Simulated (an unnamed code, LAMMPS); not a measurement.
## Σ85 (001) twist, annealed from start 1, in Si (diamond structure)

Cell 35.66 × 35.66 × 30.23 Å, Si1848, 1848 atoms. Prepared with modified Tersoff potential of Kumagai et al. (Si.tersoff.mod) (LAMMPS): 40 ps at 1250 K, cooling over 40 ps and minimisation with the cell free along the normal, at the potential's lattice parameter; then scaled to the PBE one. 

That structure was relaxed on with PBE, support functions at accuracy medium on the grid of 420 eV in the unnamed code. Basis: localised support functions (accuracy medium) on a full density matrix. k-points: zone centre alone; occupations: Fermi-Dirac, 0.020 eV; spin polarisation not allowed. Scalar-relativistic, no spin-orbit coupling.

Geometry partly relaxed: the largest remaining force component is 0.356 eV/Å.

Q: What does DFT change in the classical structure?

A: The energy falls by 11.7 meV an atom over 14 steps; atoms move by 0.171 Å root mean square, 1.43 Å at most.
| quantity | classical minimum | after DFT steps |
|---|---|---|
| 2-fold atoms (%) | 0.0 | 0.1 |
| 3-fold atoms (%) | 0.5 | 1.1 |
| 4-fold atoms (%) | 93.2 | 95.7 |
| 5-fold atoms (%) | 6.1 | 3.1 |
| 6-fold atoms (%) | 0.2 | 0.1 |
| spread of bond angles (°) | 10.6 | 9.4 |
| energy over the crystal(s), each by its own level (eV/atom) | 0.122 | 0.117 |
